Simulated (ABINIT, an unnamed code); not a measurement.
An unnamed-code input for a self-consistent single point of ZnGa2Te4 (I-4, 7 atoms in the cell) (DFT, LDA (PW92), plane waves, PAW files made with PBE):

Unnamed-code input:
```yaml
crystal:
  lattice:
    - [-2.922565, 2.922565, 5.794553]
    - [2.922565, -2.922565, 5.794553]
    - [2.922565, 2.922565, -5.794553]
  atoms:
    - { symbol: Zn, position: [0.000000, 0.000000, 0.000000] }
    - { symbol: Ga, position: [0.500000, 0.500000, 0.000000] }
    - { symbol: Ga, position: [0.250000, 0.750000, 0.500000] }
    - { symbol: Te, position: [0.397510, 0.894360, 0.026970] }
    - { symbol: Te, position: [0.105640, 0.132610, 0.503150] }
    - { symbol: Te, position: [0.867390, 0.370540, 0.973030] }
    - { symbol: Te, position: [0.629460, 0.602490, 0.496850] }
basis:
  ecutwfc: 420.0
kpoints:
  mp_grid:
    grid: [3, 3, 3]
hamiltonian:
  xc: lda
  pseudopotentials:
    paw: { folder: ./paw }
    kind: paw
scf:
  occupations:
    method: fixed
output:
  forces: true
  eigenvalues: true
  stress: true
```

Task: Translate this input to ABINIT.

Result: This is the input that was run; spellings and numerical settings could be chosen otherwise.

```
# Zn(GaTe2)2, JTH v2.0 LDA PAW
pp_dirpath "./"
pseudos "Zn.LDA_PW-JTH.xml, Ga.LDA_PW-JTH.xml, Te.LDA_PW-JTH.xml"
acell 3*1.0 Angstrom
rprim
        -2.9225650000    2.9225650000    5.7945530000
         2.9225650000   -2.9225650000    5.7945530000
         2.9225650000    2.9225650000   -5.7945530000
natom 7
ntypat 3
znucl 30 31 52
typat 1 2 2 3 3 3 3
xred
         0.0000000000    0.0000000000    0.0000000000
         0.5000000000    0.5000000000    0.0000000000
         0.2500000000    0.7500000000    0.5000000000
         0.3975100000    0.8943600000    0.0269700000
         0.1056400000    0.1326100000    0.5031500000
         0.8673900000    0.3705400000    0.9730300000
         0.6294600000    0.6024900000    0.4968500000
ecut 60 Ry
pawecutdg 120 Ry
pawxcdev 0
occopt 1
nband 35
kptopt 1
ngkpt 3 3 3
nshiftk 1
shiftk 0 0 0
nstep 80
tolvrs 1.0e-11
diemac 6
prtwf 0
prtden 0
enunit 1
```

Basis, cutoffs, solver keys and any potentials are the target program's own. This input uses DFT, LDA (PW92), plane waves, PAW (JTH v2.0 LDA PAW). LDA parametrisations can differ slightly between programs.

The starting cell comes from a database of computed structures (which also holds hypothetical and non-ambient phases and stackings), without a prior relaxation at this level. Its lattice was rescaled by a random factor within 2.5 % of one. For this run, on top of that: lattice scaled by 0.98.
